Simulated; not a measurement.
The parent structure is CaF2 in the fluorite structure (space group Fm-3m, No. 225; a = 5.4206 Å).

Modification: a hydrostatic pressure of 3 GPa.

Levels (PAW): PBEsol (420 eV, spin-orbit coupling left out); r2SCAN (500 eV, without spin-orbit coupling); HSE06 (420 eV, without spin-orbit coupling).

One geometry, relaxed with PBEsol, under each level:

```json
[
 {"level": "PBEsol", "band gap": "7.44 eV", "lowest conduction level above the VBM at special points": "Γ 7.44 eV; X 8.17 eV; K 8.45 eV; U 8.45 eV", "electron mass": "0.55 mₑ (at Γ)", "pressure": "2.99 GPa"},
 {"level": "r2SCAN", "band gap": "8.29 eV", "lowest conduction level above the VBM at special points": "Γ 8.29 eV; X 8.91 eV; K 9.19 eV; U 9.19 eV", "electron mass": "0.56 mₑ (at Γ)", "pressure": "4.19 GPa"},
 {"level": "HSE06", "band gap": "___", "lowest conduction level above the VBM at special points": "___", "electron mass": "–", "pressure": "–"}
]
```

Give the withheld HSE06 results.


- HSE06, band gap: 9.73 eV
- HSE06, lowest conduction level above the VBM at special points: Γ 9.73 eV; X 10.62 eV; K 10.92 eV

Single points use the geometry relaxed with PBEsol. Their cutoffs differ, which shifts pressures a little. The hybrid gap comes from the SCF mesh plus the semilocal run's edge points and a few special points and is an upper bound. Load acts through the strain it causes; cell and atoms are relaxed under it. Masses are band curvatures over ±0.01 Å⁻¹ around the edge. No phonon test of stability was made.
